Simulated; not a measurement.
**A computed series for Al2Cu: response to strain and stress**

Consider Al2Cu (space group I4/mcm, No. 140; a = 6.002 Å, c = 4.815 Å). Axes: x, y, z lie along a, b, c of the conventional cell.

Atoms relax in every strained cell; under biaxial strain the out-of-plane vector relaxes, under stress the whole cell.

Levels (PAW): PBEsol (420 eV, no spin-orbit coupling); r2SCAN (500 eV, spin-orbit coupling left out); PBEsol+SOC (420 eV, with spin-orbit coupling).

Pressures by level, all at the geometries relaxed with PBEsol:

```csv
case,PBEsol,r2SCAN,PBEsol+SOC
base,0.0 GPa,-0.4 GPa,0.0 GPa
isotropic strain +0.49 %,-1.5 GPa,-2.0 GPa,-1.5 GPa
uniaxial strain ε_zz = −1.22 %,1.4 GPa,1.0 GPa,1.3 GPa
"strain tensor (xx, yy, zz, yz, xz, xy) = (+0.54, +1.00, −0.70, −2.01, +0.17, +0.13) %",-0.8 GPa,-1.3 GPa,-0.8 GPa
```

Single-point levels were not relaxed again; they use the geometry named. The spin-orbit shifts are approximate. Without a gap, the k-mesh and 0.05 eV smearing of these runs leave anisotropic stresses uncertain by several tenths of a GPa, and small strain energies with them. Relaxations can't break the symmetry they start with, and stability was not tested. No spin polarisation for Al2Cu.
